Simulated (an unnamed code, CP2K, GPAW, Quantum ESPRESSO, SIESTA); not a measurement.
## a (100) slab of Au (cut from a parent of space group no. 225; 4 atoms in the cell) computed with different codes at matched settings

Self-consistent single point, at a second geometry (lattice scaled in the plane by 0.98). First geometry:

```
CELL_PARAMETERS angstrom
      2.96901     0.00000     0.00000
     -2.96901     2.96901     0.00000
      0.00000     0.00000    22.25690
ATOMIC_POSITIONS crystal
  Au 0.00000 0.00000 0.45315
  Au 0.00000 0.50000 0.35944
  Au 0.00000 0.00000 0.64056
  Au 0.00000 0.50000 0.54685
```

Shared settings, as the unnamed code writes them: kpoints.mp_grid.grid = 10 10 1; scf.occupations.method = gaussian; scf.occupations.width = 0.136 eV. Potentials and cutoffs stand in the table.

| code | model | ΔF from the first geometry (meV/atom) | largest force (eV/Å) | cutoff |
|---|---|---|---|---|
| SIESTA | GGA PBE, numerical atomic orbitals TZP, PseudoDojo PBE standard norm-conserving potentials (rewritten from UPF to PSML) | -46.3 | 0.224 | grid 300 Ry |
| GPAW | PBE, GPAW PAW datasets PBE (gpaw-data 1.0.1) | -18.9 | 0.120 | 550 eV |
| CP2K | PBE, GPW, DZVP-MOLOPT-SR-GTH basis, GTH-PBE potentials (GTH_POTENTIALS) | -3.8 | 0.328 | grid 500 Ry |
| unnamed code | PBE, PAW files | -26.7 | 0.094 | 420 eV |
| Quantum ESPRESSO | PBE, SSSP 1.1.2 efficiency (PBE) pseudopotentials | -29.5 | 0.088 | 60 Ry |

Size of the force on each atom (eV/Å): Sizes of forces hide their directions.

```csv
code,Au1,Au2,Au3,Au4
SIESTA,0.144,0.224,0.224,0.144
GPAW,0.100,0.120,0.120,0.100
CP2K,0.069,0.328,0.328,0.069
unnamed code,0.094,0.009,0.009,0.094
Quantum ESPRESSO,0.088,0.026,0.026,0.088
```

On the unnamed code's run: spin-orbit coupling is off.

The spread over the programs that give each value: ΔF from the first geometry within 42.5 meV/atom; largest force within 0.240 eV/Å.

SIESTA and CP2K use small atom-centred bases, whose incompleteness enters pressures, forces and empty levels differently from a plane-wave cutoff. In the force vectors, SIESTA, GPAW and CP2K lie more than 0.08 eV/Å from the median of the plane-wave programs.

The starting cell comes from a database of computed structures (which also holds hypothetical and non-ambient phases and stackings), without a prior relaxation at this level. The slab is cut from that crystal, and its faces are unrelaxed. Its lattice was rescaled in the plane by a random factor within 2.5 % of one. For this run, on top of that: lattice scaled in the plane by 0.98.

Left out of this page: Elk (not drawn, or without a comparable value).

Keys are those of the unnamed code.
